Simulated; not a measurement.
Band offset of AlAs/MgSe (10-10) on AlAs by the potential line-up, from a (10-10) superlattice of 5 layers of AlAs and 5 of MgSe (both in the wurtzite type), in-plane lattice that of AlAs; the cell holds Al10As10Mg10Se10 (AlAs and MgSe held in this type, which need not be the stable form). Offsets are the edge of MgSe less that of AlAs.

Methods: PBE (plane waves to 420 eV, PAW); HSE06 (plane waves to 420 eV, PAW). Geometries and values that name no level are of the first. Spin–orbit coupling is left out; PBE gaps are too small against experiment. Its k-point mesh 6×4×1, Fermi–Dirac width 0.01 eV. HSE06 ran on meshes of its own (5×3×3); its edges and gaps are taken over the mesh and over extra points off it, mostly where PBE has its edges.

```json
[
 {"quantity (eV)": "valence edge over the bulk's mean potential (HSE06)", "AlAs": "0.722", "MgSe": "0.029"},
 {"quantity (eV)": "conduction edge over the same (HSE06)", "AlAs": "3.089", "MgSe": "3.572"}
]
```

In the superlattice the mean electrostatic potential energy in MgSe lies -0.776 eV against that in AlAs (PBE).

Question: Work out the offsets and the type of alignment.

Answer: Valence: 0.029 − (0.722) + (-0.776) = -1.469 eV. Conduction: 3.572 − (3.089) + (-0.776) = -0.293 eV. The junction is type II (staggered).
